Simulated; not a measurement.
Start of a relaxation of Rh-slab on Ru-slab (a run towards one local minimum of the spacing) (facing atoms over hollows or bridges; layers strained to one cell):

```xyz
8
Lattice="2.6675 0.0000 0.0000 -1.3338 2.3101 0.0000 0.0000 0.0000 33.2190" Properties=species:S:1:pos:R:3 pbc="T T T"
Ru     0.0000     1.5401     9.0000
Ru     1.3338     0.7701    11.1350
Ru     0.0000     1.5401    13.2700
Ru     1.3338     0.7701    15.4050
Rh     0.0000     1.5401    17.6550
Rh     1.3338     0.7701    19.8432
Rh     0.0000     0.0000    22.0313
Rh     0.0000     1.5401    24.2195
```

Level of theory: PBE+D3(BJ) (plane waves to 420 eV, PAW). No spin–orbit coupling; the runs are not spin-polarised. Its k-point mesh 18×18×1, Fermi–Dirac width 0.05 eV. A dipole correction is on.

Held fixed: the whole cell; x and y of atoms 7, 8 are held; free forces relaxed under 0.012 eV/Å.

**Question.** What does it relax into, and how much energy is released?

**Answer.** The energy falls by 0.033 eV, and the end has space group P3m1, which the start had and the run cannot lower; the largest move of an atom within the cell is 0.059 Å (Ru1).

```xyz
8
Lattice="2.6675 0.0000 0.0000 -1.3338 2.3101 0.0000 0.0000 0.0000 33.2190" Properties=species:S:1:pos:R:3 pbc="T T T"
Ru     0.0000     1.5401     9.0594
Ru     1.3338     0.7700    11.1555
Ru     0.0000     1.5401    13.3019
Ru     1.3338     0.7700    15.4284
Rh     0.0000     1.5401    17.6019
Rh     1.3338     0.7700    19.8266
Rh     0.0000     0.0000    22.0058
Rh     0.0000     1.5401    24.1795
```
